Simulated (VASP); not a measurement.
# PtSe2: energy against strain

PtSe2 (1T layered, P-3m1, 24.732 Å³/atom and stress up to 0.13 GPa in the relaxed cell, c along z) under an equal strain ε along x and y, with z held. PBE in VASP (plane waves, PAW), 480 eV, 10×10×6 Γ-centred mesh, Gaussian smearing 0.05 eV; ions are relaxed, or left where forces stay under 0.02 eV/Å, within the symmetry of each cell. Against the start cell, which lies near the measured one, the relaxed cell differs by 21.2 % in volume and 19.3 % in c; the values below rest on it.

Here s stands for strain and y for E less E0.

| strain (%) | E less E0 (meV/atom) |
|---|---|
| -3.00 | ? |
| -1.50 | 5.23 |
| -1.00 | 2.23 |
| 0.00 | 0.00 |
| 0.50 | 0.72 |
| 1.00 | 2.62 |
| 1.50 | 5.68 |

Fit y of the 6 rows that show it with a parabola. Least squares gives y = 0.012 + 0.1654·s + 2.4185·s². Residuals (row less fit): 0.024, -0.035, -0.012, 0.021, 0.024, -0.022; standard error 0.034 (degrees of freedom: 3). Twice the quadratic coefficient over the volume, 2 × 2.4185 meV × 10⁴ × 0.1602 / 24.732 Å³, is the elastic constants 2(C11 + C12) = 313 ± 2 GPa (± standard error of the fit, which holds the terms cut off).

Q: Predict the withheld y at s = -3.00 from the fit, and compare with the calculation.

A: y = 0.012 + 0.1654 × (-3.0) + 2.4185 × (-3.0)² = 21.282 meV/atom. The calculation gives 22.02 meV/atom, 0.738 meV/atom above the prediction (3.4 % of the range of y in the table). The row lies outside the fitted rows, so this is an extrapolation. From the scatter of the fitted rows alone, a prediction at this place has a standard error of 0.134 meV/atom, so the miss is 5.5 times that.

A polynomial of degree 3 through the 11 other runs of the series gives 22.05 there, so most of the miss is curvature that the fit leaves out. Spin-orbit coupling is left out, which can shift these values for the heavy elements here. For PtSe2: without a dispersion term in the relaxation, distances and binding between the weakly bound layers, chains or molecules are unreliable, and so is what depends on them. Rows are the converged runs of the series near zero and its far end, less any whose ions stayed unrelaxed beside relaxed ones; series whose fitted rows scatter by over a few per cent of the range, as at a crossing or softening among them, aren't shown in this form. Most that stay on the fit to the last digits aren't either.
